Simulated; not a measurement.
## (CdS)4/(HgSe)5 zinc blende (111) superlattice on CdS (CdS held in this type, which need not be the stable form)

A (111) superlattice of 4 double layers of CdS and 5 of HgSe (both in the zinc blende type), in-plane lattice that of CdS; the cell holds Cd4S4Hg5Se5 (CdS held in this type, which need not be the stable form).

The numbers are results of PBE (plane waves to 420 eV, PAW), not measurements. Scalar-relativistic, without spin–orbit coupling; with elements this heavy it can move edges by tenths of an eV. Its k-point mesh 9×9×1, Fermi–Dirac width 0.01 eV.

The period is 32.59 Å and the in-plane lattice vector comes out as 4.191 Å. The strain of bulk HgSe held on this lattice, in plane and along the normal is -5.33 %, then +4.65 % and the PBE gap of the superlattice over the mesh and listed points off it is under 0.05 eV. The slope of the mean potential energy in CdS is +2.1 MV/cm × e and the slope of the mean potential energy in HgSe comes out as -1.3 MV/cm × e.

```yaml
crystal:
  lattice:
    - [4.19080, 0.00000, 0.00000]
    - [-2.09540, 3.62934, 0.00000]
    - [0.00000, 0.00000, 32.58740]
  atoms:
    - { symbol: Cd, position: [0.00000, 0.00000, 0.00200] }
    - { symbol: S, position: [0.00000, 0.00000, 0.08022] }
    - { symbol: Cd, position: [0.33333, 0.66667, 0.10694] }
    - { symbol: S, position: [0.33333, 0.66667, 0.18535] }
    - { symbol: Cd, position: [0.66667, 0.33333, 0.21202] }
    - { symbol: S, position: [0.66667, 0.33333, 0.29046] }
    - { symbol: Cd, position: [0.00000, 0.00000, 0.31702] }
    - { symbol: S, position: [0.00000, 0.00000, 0.39554] }
    - { symbol: Hg, position: [0.33333, 0.66667, 0.42350] }
    - { symbol: Se, position: [0.33333, 0.66667, 0.50586] }
    - { symbol: Hg, position: [0.66667, 0.33333, 0.53993] }
    - { symbol: Se, position: [0.66667, 0.33333, 0.62171] }
    - { symbol: Hg, position: [0.00000, 0.00000, 0.65599] }
    - { symbol: Se, position: [0.00000, 0.00000, 0.73770] }
    - { symbol: Hg, position: [0.33333, 0.66667, 0.77202] }
    - { symbol: Se, position: [0.33333, 0.66667, 0.85371] }
    - { symbol: Hg, position: [0.66667, 0.33333, 0.88795] }
    - { symbol: Se, position: [0.66667, 0.33333, 0.96974] }
```
